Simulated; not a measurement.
Output of an unnamed-code run (abridged):

```
WARN dft: RAYON_NUM_THREADS=1 ignored (pool sized by the plan → 1); use --threads N
Pseudopotentials: kind: paw
Pseudopotential: Co, paw, valence charge 17
Pseudopotential: Si, paw, valence charge 4
Crystal: 12 atoms, lattice volume = 119.767 Å³
Basis set: ecut = 420 eV, 2313 PW (Γ), exchange–correlation on 64×50×96 points (8 copies of the dense FFT grid, shifted against one another)
Bands: 106, of which v1, the nominal top of the filled ones, is band 76 counted from 1 (75 counted from 0)
Symmetry: 8 space group operations
Space group: Pnma (ITA 62), of the structure as read, at distance tolerance 4.9e-5 Å
Magnetic group: BNS 62.441 (UNI 539), of the structure as read, at distance tolerance 4.9e-5 Å
k-points: 24 of 72
Initial density: superposition of atomic densities (chi_scale 0.1, normalization cell)
Starting moments: Σ|m| = 24 μB on 8 of 12 sites
Initial wavefunctions: pseudopotential atomic-orbital guess
Eigensolver: davidson
Functional: x = pbe(κ = 0.804, μ = 0.2195149727645171), c = pbe(β = 0.06672455060314922)
SCF iter   1: F=—  HF=-43555.116339 eV  |F-HF|=—  |Δ(HF+E_count)|=         —  Δρ=2.79e-1 (↑2.79e-1 ↓1.76e-1)  dr2=1.18e1  dr2_m=5.60e1  M=6.607 μB ∫|m|=8.029 μB  β_m=0.30  ethr=3.10e-3  ⟨swp⟩=5.6  Hψ=18616  notcnv=0  defer=118
Mixer restart at iter 1: flushing history
all-band conjugate gradients solve this SCF's bands
preconditioner: auto → Kerker (q_TF=auto, 2.839 Å⁻¹)
spin=Collinear: Kerker preconditioning applied to the charge; magnetization (m = ρ↑ − ρ↓) channel mixes plain (no charge-response kernel on spin).
SCF iter   2: F=—  HF=-43547.480270 eV  |F-HF|=—  |Δ(HF+E_count)|=    7.64e0  Δρ=1.72e-1 (↑1.49e-1 ↓1.72e-1)  dr2=9.85e-1  dr2_m=2.81e1  M=6.516 μB ∫|m|=7.845 μB  β_m=0.56  ethr=3.10e-3  ⟨swp⟩=3.4  Hψ=9431  notcnv=0  defer=757
   [... lines left out ...]
SCF iter  22: F=—  HF=-43557.413576 eV  |F-HF|=—  |Δ(HF+E_count)|=   6.97e-7  S|Δr|=    0.00e0  Δρ=2.23e-5 (↑1.44e-5 ↓2.23e-5)  dr2=4.30e-7  dr2_m=1.73e-7  M=2.455 μB ∫|m|=3.016 μB  β_m=0.94  ethr=1.32e-9  ⟨swp⟩=2.0  Hψ=6014  notcnv=0  defer=756
SCF iter  23: F=—  HF=-43557.413576 eV  |F-HF|=—  |Δ(HF+E_count)|=   1.12e-7  S|Δr|=    0.00e0  Δρ=7.95e-6 (↑7.95e-6 ↓6.75e-6)  dr2=4.21e-8  dr2_m=3.73e-8  M=2.455 μB ∫|m|=3.016 μB  β_m=0.90  ethr=6.58e-11  ⟨swp⟩=9.4  Hψ=26547  notcnv=0
SCF iter  24: F=—  HF=-43557.413576 eV  |F-HF|=—  |Δ(HF+E_count)|=   3.00e-9  S|Δr|=    0.00e0  Δρ=1.10e-5 (↑5.21e-6 ↓1.10e-5)  dr2=2.68e-7  dr2_m=1.01e-8  M=2.456 μB ∫|m|=3.017 μB  β_m=0.95  ethr=2.77e-11  ⟨swp⟩=3.8  Hψ=14494  notcnv=0
SCF iter  25: F=-43557.413576 eV  HF=-43557.413576 eV  |F-HF|=8.26e-9  |Δ(HF+E_count)|=   1.64e-8  S|Δr|=    0.00e0  Δρ=2.36e-6 (↑7.75e-7 ↓2.36e-6)  dr2=9.04e-9  dr2_m=9.18e-10  M=2.456 μB ∫|m|=3.017 μB  ethr=2.77e-11  ⟨swp⟩=2.1  Hψ=13438  notcnv=0
SCF 1 converged in 25 iterations: F = -43557.413576 eV  dr2 = 9.04e-9
Stability not checked (fill_not_monotonic)
SCF converged after 25 iterations
Magnetization: 2.4556 μB (77.2278 up, 74.7722 down)
Absolute magnetization: 3.0182 μB (∫|ρ↑−ρ↓|, with the PAW one-centre terms)
Spin contamination: 0.0419 ħ² per cell (⟨S²⟩ above its minimum at these occupations)
Per-site moments (μB) at R_I (Å): [(0.26054858290264565, 0.923591089000385), (0.2605485829026456, 0.9235910890003851), (0.26054858290264543, 0.923591089000385), (0.26054858290264576, 0.923591089000385), (0.4173431419530642, 0.9463712135846419), [...]
Free energy (F): -43557.413576 eV
Harris-Foulkes:  -43557.413576 eV  (|F-HF|=8.26e-9)
Internal energy: -43557.430885 eV  (E = F + TS)
E sigma→0 (E₀):  -43557.419346 eV
Entropy (-TS):   0.017309 eV (1.442 meV/atom)
Fermi energy:    18.923830 eV
--- Per-component energies (eV) ---
  E_band       = -1713.226668
  E_kinetic    = 2563.028648
  E_local      = -24043.184967  (includes V_loc(G=0)·N_el)
  E_nonlocal   = 3591.396493
  E_hartree    = 10924.010542
  E_xc         = -986.200793
  E_vxc        = -1171.344050  (∫ρ·V_xc dr)
  E_paw        = -14649.201448  (= ΣΔE_a)
  E_vpaw       = -4501.142264  (= ΣTr[D̂ρ^β])
  E_aug_tail   = 0.000008  (compensation charges beyond the density's cutoff)
  E_ewald      = -20957.279368
  E_smearing   = 0.017309  (= −TS)
  E_closure    = -0.000000  (closes the sum)
  Σ components = -43557.413576   (vs F -43557.413576, Δ=0.00e0)
--- Forces (eV/Å), atoms counted from 1 ---
  atom   1  Co    -0.20220183     0.00000000     0.25359357
  atom   2  Co     0.20220183     0.00000000    -0.25359357
  atom   3  Co     0.20220183     0.00000000     0.25359357
  atom   4  Co    -0.20220183     0.00000000    -0.25359357
  atom   5  Co     0.01169246     0.00000000    -0.28612081
  atom   6  Co    -0.01169246     0.00000000     0.28612081
  atom   7  Co    -0.01169246    -0.00000000    -0.28612081
   [... lines left out ...]
  max |Σ_I F_I| component: 2.78e-17 eV/Å
--- Stress (GPa, compression-positive) ---
       15.874380       0.000000       0.000000
        0.000000      16.742341       0.000000
        0.000000       0.000000      18.286725
  P = ⅓ Tr σ = 16.9678 GPa (169.678 kbar)
  The stress holds the Pulay correction. Without it, at fixed plane waves, as pw.x and ABINIT print it: P = 16.8341 GPa
--- Band table (eV; the first three rows and the last of 48) ---
  k-point 0 ↑: bands = ["-76.1472", "-76.1432", "-76.1169", "-76.1168", "-76.0219", "-76.0179", "-76.0115", "-76.0115", "-39.6631", "-39.6480", "-39.4746", "-39.4598", "-39.4545", "-39.4530", "-39.4280", "-39.4171", "-39.4145", "-39.4083", [...]
  k-point 1 ↑: bands = ["-76.1462", "-76.1442", "-76.1169", "-76.1168", "-76.0209", "-76.0189", "-76.0115", "-76.0115", "-39.6595", "-39.6519", "-39.4709", "-39.4591", "-39.4505", "-39.4490", "-39.4361", "-39.4342", "-39.4130", "-39.4057", [...]
  k-point 2 ↑: bands = ["-76.1465", "-76.1431", "-76.1169", "-76.1168", "-76.0212", "-76.0179", "-76.0124", "-76.0122", "-39.6621", "-39.6496", "-39.4771", "-39.4632", "-39.4567", "-39.4490", "-39.4307", "-39.4295", "-39.4066", "-39.4013", [...]
  k-point 23 ↓: bands = ["-75.6948", "-75.6948", "-75.6948", "-75.6948", "-75.6202", "-75.6202", "-75.6202", "-75.6202", "-39.1128", "-39.1128", "-39.1128", "-39.1128", "-39.0577", "-39.0577", "-39.0577", "-39.0577", "-39.0170", "-39.0170", [...]
```

The structure:

```
CELL_PARAMETERS angstrom
      4.78285     0.00000     0.00000
      0.00000     3.64923     0.00000
      0.00000     0.00000     6.86200
ATOMIC_POSITIONS crystal
  Co 0.82749 0.75000 0.56358
  Co 0.17251 0.25000 0.43642
  Co 0.67251 0.25000 0.06358
  Co 0.32749 0.75000 0.93642
  Co 0.53582 0.25000 0.72140
  Co 0.46418 0.75000 0.27860
  Co 0.96418 0.75000 0.22140
  Co 0.03582 0.25000 0.77860
  Si 0.20089 0.25000 0.10368
  Si 0.79911 0.75000 0.89632
  Si 0.29911 0.75000 0.60368
  Si 0.70089 0.25000 0.39632
```
Moments meant for the start (each program seeds them in its own way; μB, in the order of the atoms Co Co Co Co Co Co Co Co Si Si Si Si): 3.0 3.0 3.0 3.0 3.0 3.0 3.0 3.0 0.0 0.0 0.0 0.0.

Task: Write an input that gives this output.

Result: Other spellings and defaults could give the same log, and not every line can be read from it. The input that was run (DFT, PBE, plane waves, PAW files):

Unnamed-code input:
```yaml
crystal:
  lattice:
    - [4.782845, 0.000000, 0.000000]
    - [0.000000, 3.649228, 0.000000]
    - [0.000000, 0.000000, 6.862002]
  atoms:
    - { symbol: Co, position: [0.827490, 0.750000, 0.563580], spin: 3.0 }
    - { symbol: Co, position: [0.172510, 0.250000, 0.436420], spin: 3.0 }
    - { symbol: Co, position: [0.672510, 0.250000, 0.063580], spin: 3.0 }
    - { symbol: Co, position: [0.327490, 0.750000, 0.936420], spin: 3.0 }
    - { symbol: Co, position: [0.535820, 0.250000, 0.721400], spin: 3.0 }
    - { symbol: Co, position: [0.464180, 0.750000, 0.278600], spin: 3.0 }
    - { symbol: Co, position: [0.964180, 0.750000, 0.221400], spin: 3.0 }
    - { symbol: Co, position: [0.035820, 0.250000, 0.778600], spin: 3.0 }
    - { symbol: Si, position: [0.200890, 0.250000, 0.103680] }
    - { symbol: Si, position: [0.799110, 0.750000, 0.896320] }
    - { symbol: Si, position: [0.299110, 0.750000, 0.603680] }
    - { symbol: Si, position: [0.700890, 0.250000, 0.396320] }
basis:
  ecutwfc: 420.0
kpoints:
  mp_grid: { grid: [4, 6, 3] }
hamiltonian:
  xc: pbe
  pseudopotentials: { paw: { folder: ./paw }, kind: paw }
magnetization:
  spin_polarized: true
scf:
  occupations: { method: cold, width: 0.1 }
output:
  forces: true
  eigenvalues: true
  stress: true
```

The starting cell comes from a database of computed structures (which also holds hypothetical and non-ambient phases and stackings), without a prior relaxation at this level. Its lattice was rescaled by a random factor within 2.5 % of one. The moments shrank to a small part of their start, a low-spin state that need not be the lowest. With a pressure of about 17 GPa the cell is away from its equilibrium volume at this level. The unnamed code's pressure includes its estimate of the finite-basis (Pulay) stress.

The unnamed code is a first-principles code.
